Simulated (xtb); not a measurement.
xtb 6.7.1, GFN2-xTB: Hf(Me)(OSiH3)(Cp)2 ([CH3][Hf+2][O][SiH3].c1cc[cH-]c1.c1cc[cH-]c1), 30 atoms. The geometry is a generated start, not checked to be a minimum at this level.

```json
{
  "method": "GFN2-xTB",
  "--acc": "1 (default)",
  "--etemp (K)": "300 (default)",
  "detailed input (--input)": "none: ANC optimiser, Lindh (1995) Hessian, microcycle=20, maxdispl=1.0, hlow=0.01 (default)",
  "basis_functions": "84",
  "valence_electrons": "74"
}
```

```xyz
30

Hf     0.1000     0.0867     0.0612
C      1.4479     1.3609    -1.1025
H      1.7344     0.8919    -2.0553
H      2.3868     1.6206    -0.5911
H      0.9681     2.3133    -1.3693
O     -1.3581     0.0448    -1.2103
Si    -1.8292     0.1994    -2.7236
H     -1.1167     1.3142    -3.3774
H     -3.2716     0.4635    -2.7258
H     -1.5577    -1.0402    -3.4744
C      0.0798     2.2050     1.5484
C      0.3496     1.0872     2.3685
C     -0.8083     0.2744     2.3835
C     -1.7803     0.8833     1.5569
C     -1.2280     2.0746     1.0449
H      0.7166     3.0686     1.4321
H      1.2025     0.9793     3.0244
H     -0.9934    -0.5408     3.0703
H     -2.8105     0.5722     1.4569
H     -1.7542     2.8061     0.4488
C      1.5793    -1.7060     0.9924
C      1.9965    -1.6091    -0.3544
C      0.9380    -2.0461    -1.1744
C     -0.1328    -2.4269    -0.3454
C      0.2585    -2.2217     0.9973
H      2.2217    -1.6105     1.8581
H      2.9970    -1.3671    -0.6873
H      0.9716    -2.1629    -2.2484
H     -1.0425    -2.9132    -0.6698
H     -0.2651    -2.6015     1.8655
```

Charge 0 and multiplicity 1 are set for this test and not shown to be the ground state.

The structure is relaxed from this start with --opt LEVEL for the levels crude, sloppy, loose, lax, normal, tight, vtight, extreme, once each. Up to the end of the extreme run atoms move by at most 0.76 Å along an axis.

Problem. Which level is enough to come within 20 meV of the tightest end point?

Solution. lax: 17 cycles against 68, ending 5.6 meV above.

```csv
level,cycles,energy above the extreme run (meV),gradient norm (eV/Å)
crude,1,36,0.16
sloppy,1,36,0.16
loose,1,36,0.16
lax,17,5.6,0.051
normal,23,4.4,0.028
tight,47,0.23,0.0057
vtight,61,0.031,0.0082
extreme,68,—,0.0023
```
